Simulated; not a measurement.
The parent structure is GaN in the zinc blende structure (space group F-43m, No. 216; a = 4.455 Å). Axes: x, y, z lie along the cube axes.

Structures relaxed with LDA (plane waves to 420 eV, PAW, spin-orbit coupling left out).

Base:

Simulated powder pattern, Co Kα, λ = 1.79026 Å (kinematic, ideal powder, no thermal factors, no anomalous dispersion; the 10 strongest lines at most, above 2 %, up to 2θ = 90°):

```tsv
2θ (°)	I/Imax (%)	hkl
40.73	100	(111)
47.38	32	(200)
69.26	40	(220)
83.57	38	(311)
88.21	8.3	(222)
```

Modification: biaxial strain +0.42 %, plane normal [111], relaxed out of plane (Cartesian); in-plane vectors clamped, the third vector and the atoms free.

Question: Predict the new powder pattern.

Answer: 
Simulated powder pattern, Co Kα, λ = 1.79026 Å (kinematic, ideal powder, no thermal factors, no anomalous dispersion; the 10 strongest lines at most, above 2 %, up to 2θ = 90°):

```tsv
2θ (°)	I/Imax (%)	hkl
40.58	100	(1 -1 1)
40.81	33	(111)
47.28	43	(200)
68.93	27	(2 -2 0)
69.25	27	(202)
83.16	13	(1 -3 1)
83.31	25	(3 -1 1)
83.62	12	(311)
87.82	8.3	(2 -2 2)
88.42	2.7	(222)
```

The indices refer to the base's conventional cell; one index is shown for lines that coincide. The space group is now R3m (No. 160).

No phonon test of stability was made. This is not the structure that GaN has at room temperature and ambient pressure.

The program is a first-principles code.
